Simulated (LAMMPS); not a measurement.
Simulation of Ni (fcc), a cell 114 Å long along the (001) normal (6272 atoms) with 54 % of it melted and the whole then held at 1210 K and zero normal pressure.

Level of theory: classical MD, pair style meam, file Ni.meam; code LAMMPS.

| Item | Result |
|---|---|
| interface speed (growth positive) | 55 ± 3 m/s |
| direction | the crystal grows |
| cost | very roughly 29 core-minutes |

Potential: file Ni.meam of the LAMMPS distribution.

Uncertainties are statistical and leave out the potential's own error.

```
t (ps)  crystalline share
------  -----------------
0.000               0.458
2.000               0.481
4.000               0.493
6.000               0.514
8.000               0.533
10.00               0.548
12.00               0.570
14.00               0.595
16.00               0.625
18.00               0.645
20.00               0.671
22.00               0.700
24.00               0.723
26.00               0.740
28.00               0.756
30.00               0.772
32.00               0.788
34.00               0.793
36.00               0.808
38.00               0.824
40.00               0.829
42.00               0.846
44.00               0.865
46.00               0.871
48.00               0.896
```
